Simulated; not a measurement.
V2GeC (P6₃/mmc, No. 194, 8 atoms in the cell; start mp-9957), treated with PBE (PAW).

Numerical settings: plane-wave cutoff 520 eV, 24×24×6 k mesh (along the axes of the cell as run), Fermi–Dirac smearing 0.05 eV, no spin polarisation, scalar-relativistic PAW data made under PBE.

Cell (relaxed at this level):

```cif
data_C2Ge2V4
_chemical_formula_sum 'V4 Ge2 C2'
_space_group_name_H-M_alt 'P63/mmc'
_space_group_IT_number 194
_space_group_name_Hall '-P 6c 2c'
_cell_length_a 3.00353
_cell_length_b 3.00353
_cell_length_c 12.22075
_cell_angle_alpha 90.000
_cell_angle_beta 90.000
_cell_angle_gamma 120.000
loop_
_atom_site_label
_atom_site_type_symbol
_atom_site_symmetry_multiplicity
_atom_site_Wyckoff_symbol
_atom_site_fract_x
_atom_site_fract_y
_atom_site_fract_z
_atom_site_occupancy
V1 V 4 f 0.33333 0.66667 0.08743 1
Ge1 Ge 2 d 0.66667 0.33333 0.25000 1
C1 C 2 a 0.00000 0.00000 0.00000 1
```

Estimate the bulk modulus that the calculation returns.


- bulk modulus = 181 GPa

Note: the bulk modulus is −V dP/dV from two relaxed cells at ±2 % in volume; the relaxation could not lower the start's symmetry, so the cell can be a saddle point above a distorted one.

Static lattice: no zero-point or thermal effects.

A start named mp-… is a Materials Project structure, which need not be a measured phase.
